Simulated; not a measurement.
Base system: SiC in the zinc blende structure (space group F-43m, No. 216; a = 4.380 Å). Axes: x, y, z lie along the cube axes.

(Cell as relaxed with PBE.)

Levels (PAW, earlier PAW set): PBE (420 eV, no spin-orbit coupling); r2SCAN (500 eV, spin-orbit coupling left out).

Each level relaxes its own structure.

| base | PBE | r2SCAN |
|---|---|---|
| volume per atom | 10.50 Å³ | 10.34 Å³ |
| lattice parameter a | 4.380 Å | 4.357 Å |
| band gap | 1.37 eV | 1.71 eV |

It is then changed as follows: a pure shear with ε_xy = ε_yx = 0.0331; the atoms relax in the strained cell.

```json
[
 {"quantity": "stress (xx, yy, zz, yz, xz, xy; compression positive)", "PBE": "(0.95, 0.95, -0.04, 0.00, 0.00, -15.90) GPa", "r2SCAN": "…"},
 {"quantity": "shift of the gap caused by the change", "PBE": "-0.54 eV", "r2SCAN": "…"},
 {"quantity": "valley order (the lowest conduction-band minima on the path, energy above the VBM, named in the base's zone)", "PBE": "X along [001] 0.83 eV; X along [010] 1.02 eV", "r2SCAN": "…"},
 {"quantity": "energy relative to the base (free energy F)", "PBE": "+34 meV/atom", "r2SCAN": "…"}
]
```

Problem. Predict the r2SCAN column.

Solution. 
- stress (xx, yy, zz, yz, xz, xy; compression positive), r2SCAN: (1.06, 1.06, -0.03, 0.00, 0.00, -17.34) GPa
- shift of the gap caused by the change, r2SCAN: -0.56 eV
- valley order (the lowest conduction-band minima on the path, energy above the VBM, named in the base's zone), r2SCAN: X along [001] 1.15 eV; X along [010] 1.35 eV
- energy relative to the base (free energy F), r2SCAN: +37 meV/atom

PBE's shift of the gap caused by the change lies 0.02 eV above r2SCAN's; both order the valleys alike; PBE's energy relative to the base lies 2.5 meV/atom below r2SCAN's. Neither level is exact; r2SCAN is the comparison here, not a measurement.

No phonon test of stability was made.
